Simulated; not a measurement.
Base system: SiC in the wurtzite structure (space group P6_3mc, No. 186; a = 3.076 Å, c = 5.048 Å).

The change: a fraction x = 0.5 of the Si sites is given to Pt, ordered in a cell of 8 atoms (starting symmetry P3m1) and fully relaxed.

The other end (x = 1) is PtC in the wurtzite structure (space group P6_3mc, No. 186; a hypothetical phase, not in the database extracts checked): 12.72 Å³/atom, gap zero; this end may not be an ambient phase.

Levels (PAW): PBEsol (420 eV, no spin-orbit coupling); r2SCAN (500 eV, no spin-orbit coupling).

The geometry is relaxed with PBEsol.

| Property | Result |
|---|---|
| PBEsol pressure | 0.0 GPa |

With r2SCAN at the same geometry, the pressure goes from zero to 2.3 GPa.

Single points use the geometry relaxed with PBEsol. Their cutoffs differ, which shifts pressures a little. These are small ordered cells, not random alloys; other orderings at the same x differ. No phonon test of stability was made. All final runs are without spin polarisation.
